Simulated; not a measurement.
A self-consistent single point of a (001) slab of Re (cut from a parent of space group no. 194; 4 atoms in the cell) with the unnamed code.

Method of the run: PBE (plane waves, PAW; the unnamed code).

```yaml
crystal:
  lattice:
    - [2.76556, 0.00000, 0.00000]
    - [-1.38278, 2.39505, 0.00000]
    - [0.00000, 0.00000, 22.70410]
  atoms:
    - { symbol: Re, position: [0.00000, 0.00000, 0.64764] }
    - { symbol: Re, position: [0.00000, 0.00000, 0.45079] }
    - { symbol: Re, position: [0.33333, 0.66667, 0.35236] }
    - { symbol: Re, position: [0.66667, 0.33333, 0.54921] }
```

Reference input (self-consistent single point, DFT, PBE, plane waves, default PAW files): basis.ecutwfc = 420 eV; kpoints.mp_grid.grid = 18 18 1; hamiltonian.xc = pbe; hamiltonian.pseudopotentials = {kind: paw} (the program's default PAW files); scf.occupations.method = gaussian; scf.occupations.width = 0.1 eV. This run's input differs from it in these lines:

Unnamed-code input:
```diff
@@ -18,3 +18,3 @@
 scf:
-  occupations: { method: gaussian, width: 0.1 }
+  occupations: { method: gaussian, width: 0.01 }
 output:
```

Output, abridged:

```
SCF iter   1: F=—  HF=-43469.925399 eV  |F-HF|=—  |Δ(HF+E_count)|=         —  Δρ=6.43e-3  dr2=3.04e-1  ethr=1.77e-3  ⟨swp⟩=8.9  Hψ=6421  notcnv=0
all-band conjugate gradients solve this SCF's bands
preconditioner: auto → LDOS
SCF iter   2: F=—  HF=-43469.918496 eV  |F-HF|=—  |Δ(HF+E_count)|=   6.90e-3  Δρ=3.04e-3  dr2=8.75e-2  ethr=5.06e-4  ⟨swp⟩=2.2  Hψ=2208  notcnv=0  defer=61
   [... lines left out ...]
SCF iter   7: F=—  HF=-43469.914126 eV  |F-HF|=—  |Δ(HF+E_count)|=   3.33e-6  Δρ=4.80e-5  dr2=1.19e-5  ethr=1.43e-7  ⟨swp⟩=1.6  Hψ=1511  notcnv=0  defer=61
SCF iter   8: F=—  HF=-43469.914125 eV  |F-HF|=—  |Δ(HF+E_count)|=   2.95e-7  Δρ=1.99e-5  dr2=2.37e-6  ethr=1.99e-8  ⟨swp⟩=2.2  Hψ=1787  notcnv=0  defer=61
SCF iter   9: F=—  HF=-43469.914126 eV  |F-HF|=—  |Δ(HF+E_count)|=   3.69e-7  Δρ=1.03e-5  dr2=4.77e-7  ethr=3.95e-9  ⟨swp⟩=2.2  Hψ=1615  notcnv=0  defer=61
SCF iter  10: F=-43469.914126 eV  HF=-43469.914126 eV  |F-HF|=3.68e-8  |Δ(HF+E_count)|=  6.11e-10  Δρ=3.38e-6  dr2=8.28e-8  ethr=1.67e-10  ⟨swp⟩=11.1  Hψ=6134  notcnv=0
SCF 1 converged in 10 iterations: F = -43469.914126 eV  dr2 = 8.28e-8
Free energy (F): -43469.914126 eV
Internal energy: -43469.913604 eV  (E = F + TS)
E sigma→0 (E₀):  -43469.913865 eV
Entropy (-TS):   -0.000522 eV (-0.131 meV/atom)
Fermi energy:    6.373433 eV
--- Forces (eV/Å), atoms counted from 1 ---
  atom   1  Re    -0.00000000    -0.00000000    -1.06243025
  atom   2  Re    -0.00000000    -0.00000000    -1.56093537
  atom   3  Re     0.00000000    -0.00000000     1.00689154
  atom   4  Re     0.00000000     0.00000000     1.61660879
--- Stress (GPa, compression-positive) ---
       -4.333885       0.000000       0.000000
       -0.000000      -4.333885       0.000000
        0.000000       0.000000      -3.607317
  P = ⅓ Tr σ = -4.0917 GPa (-40.917 kbar)
  The stress holds the Pulay correction. Without it, at fixed plane waves, as pw.x and ABINIT print it: P = -4.1557 GPa
```

The run converged in 10 iterations. Against the reference run the free energy rises by 3.2 meV/atom and the largest force goes from 1.581 to 1.617 eV/Å. The 18 × 18 k-mesh was not tested at the narrower smearing, so part of the change in force may come from the mesh.

The starting cell comes from a database of computed structures (which also holds hypothetical and non-ambient phases and stackings), without a prior relaxation at this level. The slab is cut from that crystal, and its faces are unrelaxed. Its four layers are stacked as in double hcp (ABAC), not as in rhenium's stable hcp (ABAB), which has the same space group. Its lattice was rescaled in the plane by a random factor within 2.5 % of one. Spin-orbit coupling is off. Spin polarisation is off. The two faces of this cut differ, and no dipole correction was used. Forces in this geometry exceed 1 eV/Å.
